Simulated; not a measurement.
Consider the following.

End structure of the (211) surface of rock-salt ZrC in its 1x1 cell (cut with top plane C + Zr, bottom plane C + Zr), outermost plane spacing 0.96 Å in the ideal cut:

```
CELL_PARAMETERS angstrom
      3.32970     0.00000     0.00000
      0.00000     8.15606     0.00000
      0.00000     0.00000    26.00000
ATOMIC_POSITIONS crystal
  C  0.50000 0.81502 0.32466
  Zr 0.50000 0.32494 0.32228
  C  0.00000 0.18441 0.35010
  Zr 0.00000 0.67446 0.35441
  C  0.50000 0.49259 0.38725
  Zr 0.50000 0.99508 0.38729
  C  0.00000 0.83383 0.42484
  Zr 0.00000 0.33176 0.42782
  C  0.50000 0.16653 0.46358
  Zr 0.50000 0.66706 0.46380
  C  0.00000 0.50000 0.50000
  Zr 0.00000 0.00000 0.50000
  C  0.50000 0.83347 0.53642
  Zr 0.50000 0.33294 0.53620
  C  0.00000 0.16617 0.57516
  Zr 0.00000 0.66824 0.57218
  C  0.50000 0.50741 0.61275
  Zr 0.50000 0.00492 0.61271
  C  0.00000 0.81559 0.64990
  Zr 0.00000 0.32554 0.64559
  C  0.50000 0.18498 0.67534
  Zr 0.50000 0.67506 0.67772
```

Slab: 22 atoms, C11Zr11, 9.6 Å thick at the start (thin: gaps and levels are the slab's own); k 11x5x1, smearing 0.1 eV, dipole-corrected; all atoms relaxed; symmetry of the start imposed; no spin, no spin-orbit, no U.

Question: Predict the work function of the top face from PBE run with an electronic-structure code.

Answer: 3.62 eV

Question: What surface energy (mean of both faces) does PBE give?

Answer: 3.59 J/m²
